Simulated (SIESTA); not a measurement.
A self-consistent single point of NaBr (Fm-3m, 2 atoms in the cell) with SIESTA.

Method of the run: SIESTA with LDA PW92, numerical atomic orbitals DZP, PseudoDojo LDA standard norm-conserving potentials (rewritten from UPF to PSML).

```
CELL_PARAMETERS angstrom
      0.00000     2.96450     2.96450
      2.96450     0.00000     2.96450
      2.96450     2.96450     0.00000
ATOMIC_POSITIONS crystal
  Na 0.00000 0.00000 0.00000
  Br 0.50000 0.50000 0.50000
```

Reference input (self-consistent single point, DFT, GGA PBE, numerical atomic orbitals DZP, PseudoDojo PBE standard norm-conserving potentials (rewritten from UPF to PSML)): XC.functional = GGA; XC.authors = PBE; potentials = PseudoDojo PBE standard; PAO.BasisSize = DZP; PAO.EnergyShift = 0.01 Ry; MeshCutoff = 350 Ry; kgrid.MonkhorstPack = 5 5 5; OccupationFunction = FD; ElectronicTemperature = 0.01 eV; MaxSCFIterations = 150; SCF.Mixer.Method = Broyden; SCF.Mixer.Weight = 0.2. This run's input differs from it in these lines:

```diff
@@ -1,2 +1,2 @@
-# files in the folder: Na.psml Br.psml (PseudoDojo PBE standard)
+# files in the folder: Na.psml Br.psml (PseudoDojo LDA standard)
 SystemName  NaBr
@@ -22,4 +22,4 @@
 
-XC.functional                GGA
-XC.authors                   PBE
+XC.functional                LDA
+XC.authors                   PW92
 PAO.BasisSize                DZP
```

Output, abridged:

```
        iscf     Eharris(eV)        E_KS(eV)     FreeEng(eV)     dDmax    Ef(eV) dHmax(eV)
   scf:    1    -1675.361807    -1672.850761    -1672.850761  0.537552 -5.991270  2.905178
   scf:    2    -1672.885208    -1672.868232    -1672.868232  0.019630 -6.337726  2.184680
   scf:    3    -1672.907646    -1672.889805    -1672.889805  0.055538 -3.624076  0.064310
   scf:    4    -1672.889910    -1672.889861    -1672.889861  0.002325 -3.655291  0.024121
   scf:    5    -1672.889900    -1672.889884    -1672.889884  0.001696 -3.662821  0.004561
   scf:    6    -1672.889886    -1672.889885    -1672.889885  0.000110 -3.661125  0.002479
   scf:    7    -1672.889885    -1672.889885    -1672.889885  0.000079 -3.661085  0.001979
   scf:    8    -1672.889885    -1672.889885    -1672.889885  0.000067 -3.661127  0.001573
   scf:    9    -1672.889885    -1672.889885    -1672.889885  0.000055 -3.661161  0.001241
   scf:   10    -1672.889885    -1672.889885    -1672.889885  0.000046 -3.661244  0.000985
SCF Convergence by DM+H criterion
max |DM_out - DM_in|         :     0.0000457719
max |H_out - H_in|      (eV) :     0.0009849640
SCF cycle converged after 10 iterations

Using DM_out to compute the final energy and forces

siesta: E_KS(eV) =            -1672.8899

siesta: E_KS - E_eggbox =     -1672.8899

siesta: Atomic forces (eV/Ang):
     1   -0.000000   -0.000000    0.000000
     2   -0.000000    0.000000   -0.000000
   Tot   -0.000000   -0.000000   -0.000000
   Max    0.000000
   Res    0.000000    sqrt( Sum f_i^2 / 3N )
   Max    0.000000    constrained

Stress tensor Voigt[x,y,z,yz,xz,xy] (kbar):       19.82       19.82       19.82       -0.00       -0.00       -0.00
(Free)E + p*V (eV/cell)    -1673.5344
Target enthalpy (eV/cell)    -1672.8899

siesta: Program's energy decomposition (eV):
siesta: FreeEng =     -1672.889885

   [... lines left out ...]
siesta: Cell volume =         52.105700 Ang**3
siesta:         -19.81766991        -19.81766991  kBar
   [... lines left out ...]
               4s      4s      4py     4pz     4px     4py     4pz     4px
               4Pdxy   4Pdyz   4Pdz2   4Pdxz   4Pdx2-y2
   2  6.864   1.666   0.119   1.585   1.585   1.585   0.104   0.104   0.104
              0.002   0.002   0.003   0.002   0.003

mulliken: Qtot =       16.000

Mulliken Atomic Populations:
Atom #   charge [q] valence [e]  Species
     1    -0.135684    9.135684  Na
     2     0.135684    6.864316  Br
 Total     0.000000
```

The run converged in 10 iterations. Against the reference run the pressure goes from 1.04 to -1.98 GPa and the gap on the mesh goes from 4.324 to 3.978 eV. The Mulliken charges have the wrong sign for this ionic crystal (Na is the cation, Br the anion): they depend on how the overlapping orbitals are shared out between the atoms and don't show the real charge transfer.

The starting cell comes from a database of computed structures (which also holds hypothetical and non-ambient phases and stackings), without a prior relaxation at this level. Its lattice was rescaled by a random factor within 2.5 % of one. Values carry the incompleteness of an atom-centred basis.
